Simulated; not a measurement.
The reference is Mg2Sn (space group Fm-3m, No. 225; a = 6.746 Å). Axes: x, y, z lie along the cube axes.

The change: compressive biaxial strain of 0.80 % in the plane normal to [001], as in epitaxy on a mismatched substrate; the out-of-plane cell vector and the atoms relax.

Levels (PAW): PBEsol (420 eV, no spin-orbit coupling); r2SCAN (500 eV, without spin-orbit coupling).

The geometry is relaxed with PBEsol.

```
Item                    Value
--------------------  -------
PBEsol gap character   absent
PBEsol band gap          zero
PBEsol pressure       0.5 GPa
```

Question: What does r2SCAN give at this geometry for the gap character, electron mass, band gap and pressure?

Answer: The gap character goes from absent to indirect, Γ → X; the electron mass amounts to 1.0 mₑ along k, 0.14 mₑ across (at X); the band gap changes from zero to 0.16 eV; the pressure rises by 0.36 GPa, from 0.5 GPa to 0.8 GPa.

Single points use the geometry relaxed with PBEsol. Their cutoffs differ, which shifts pressures a little. Effective masses come from finite differences of ±0.01 Å⁻¹. Along k means along the line from Γ to the band edge. No phonon test of stability was made. Labels are those of the standard path for the cell's own space group.
